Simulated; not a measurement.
Cl on the 1x1 (0001) surface of hcp Ru, one in a 2x2 cell, started at the site 'hollow Ru-Ru-Ru over Ru at depth 2.1 Å'

Method: r2SCAN, at the PBE geometry (plane waves to 500 eV, PAW).

Set-up: 17 atoms, 6.3 Å thick at the start under the adsorbate (thin: gaps and levels are the slab's own); mesh 6x6x1; 0.1 eV smearing; dipole correction on; single point; on the structure that PBE left under its start's symmetry; no spin, no spin-orbit, no U, no dispersion correction. At the end it is bonded to 3 Ru. In PBE this state lies 0.04 eV over the lowest of the starts that converged ('hollow Ru-Ru-Ru').

| Quantity | Result |
|---|---|
| adsorption energy against ½ Cl2(g) at the same level | -2.63 eV |
| work function of the top face | 4.90 eV |
| change of the work function | -0.10 eV |
| change of the step from the bottom to the top vacuum level, against the clean slab | -0.053 eV |
| height of the binding atom over the mean of the host atoms within 0.3 Å of the top one | 1.956 Å |
| nearest host atoms of the binding atom | Ru at 2.49 Å, Ru at 2.49 Å, Ru at 2.49 Å |
| cost | around 50 core-seconds (rough) |

A negative adsorption energy means that the adsorbate is more stable on the surface than in its reference.
